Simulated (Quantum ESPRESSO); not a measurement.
## Short convergence ladders for GaSb (R3m, 2 atoms in the cell)

```yaml
crystal:
  lattice:
    - [0.00000, 3.06525, 3.06525]
    - [3.06525, 0.00000, 3.06525]
    - [3.06525, 3.06525, 0.00000]
  atoms:
    - { symbol: Ga, position: [0.00471, 0.00471, 0.00471] }
    - { symbol: Sb, position: [0.25000, 0.25000, 0.25000] }
```

Base method: PBEsol, GBRV 1.5 ultrasoft (PBESOL) pseudopotentials (plane waves; Quantum ESPRESSO).

Base settings: ecutwfc = 50 Ry; ecutrho = 250 Ry; occupations = smearing; smearing = fd; degauss = 0.00147 Ry; potentials = {Ga: ga_pbesol_v1.4.uspp.F.UPF, Sb: sb_pbesol_v1.4.uspp.F.UPF}; K_POINTS = automatic 4 4 4 0 0 0; conv_thr = 1e-10 Ry.

The count of work is k-points × plane waves × bands × iterations; it is no time. Core times come from one kind of shared machine, to one figure; runs under 30 s give none.

**The k-point mesh at a smearing width of 0.05 eV**

In this ladder: degauss = 0.0036749 Ry.

The second cell is the first with its lattice scaled by 0.98.

Only quantities that move along the ladder and can be compared are tabulated.

| K_POINTS | free energy less the last step's (meV/atom) | energy of the compressed cell less the first (meV/atom) | pressure (GPa) | largest difference of a force vector from the last step's (eV/Å) | count of work / last | core time / last (rough) |
|---|---|---|---|---|---|---|
| automatic 3 3 3 0 0 0 | 302.27 | 31.91 | 1.69 | 0.087 | 0.034 | – |
| automatic 5 5 5 0 0 0 | 37.53 | 14.96 | -0.30 | 0.017 | 0.10 | – |
| automatic 7 7 7 0 0 0 | 7.18 | 13.44 | -0.51 | 0.005 | 0.23 | 0.3 |
| automatic 10 10 10 0 0 0 | 0.74 | 13.33 | -0.56 | 0.001 | 0.61 | 0.6 |
| automatic 12 12 12 0 0 0 | 0.00 | 13.35 | -0.56 | 0.000 | 1.0 | 1 |

Coarsest K_POINTS that holds the forces within 0.02 eV/Å of the last step, with all finer ones: automatic 5 5 5 0 0 0, at 0.10 of the last step's count of work; the step before is off by 0.087 eV/Å.

Coarsest K_POINTS that holds the energy of the compressed cell less the first within 1 meV/atom of the last step, with all finer ones: automatic 7 7 7 0 0 0, at 0.23 of the last step's count of work and about 0.3 of the last step's time; the step before is off by 1.6 meV/atom.

Coarsest K_POINTS that holds the free energy within 2 meV/atom of the last step, with all finer ones: automatic 10 10 10 0 0 0; the step before is off by 7.2 meV/atom.

The energy difference between the two cells stays within 1 meV/atom of the last step's from automatic 7 7 7 0 0 0 on, the total only from automatic 10 10 10 0 0 0 on: much of the error is common to both cells and cancels.

**The width of Gaussian smearing**

In this ladder: smearing = gauss; K_POINTS = automatic 7 7 7 0 0 0.

Narrow widths need finer meshes than wide ones, so the last steps can hold mesh noise.

Only quantities that move along the ladder and can be compared are tabulated; pressure and forces are left out, as mesh noise rules them at narrow widths.

```tsv
degauss	free energy less the last step's (meV/atom)	energy extrapolated to zero width less the last step's (meV/atom)
0.073499 Ry	-30.07	16.66
0.036749 Ry	-3.99	1.51
0.02205 Ry	-0.90	0.38
0.0073499 Ry	0.00	0.00
```

Widest degauss that holds the free energy within 2 meV/atom of the last step, with all finer ones: 0.02205 Ry; the step before is off by 4.0 meV/atom.

Widest degauss that holds the energy extrapolated to zero width within 2 meV/atom of the last step, with all finer ones: 0.036749 Ry; the step before is off by 17 meV/atom.

On the base run: the starting cell has typed, rounded lattice constants, without a prior relaxation at this level. Its lattice was rescaled by up to half a per cent. One atom was moved a little off its site on purpose. The run gives no clean gap (levels at the Fermi energy touch, overlap or are partly filled at this smearing), which alone does not show that the compound is a metal. Without a gap this mesh is coarse (it stands for a supercell whose shortest vector is 17 Å).

Left out of this page: 2 runs of the series outside the window shown, repeating another row's setting, or not comparable.
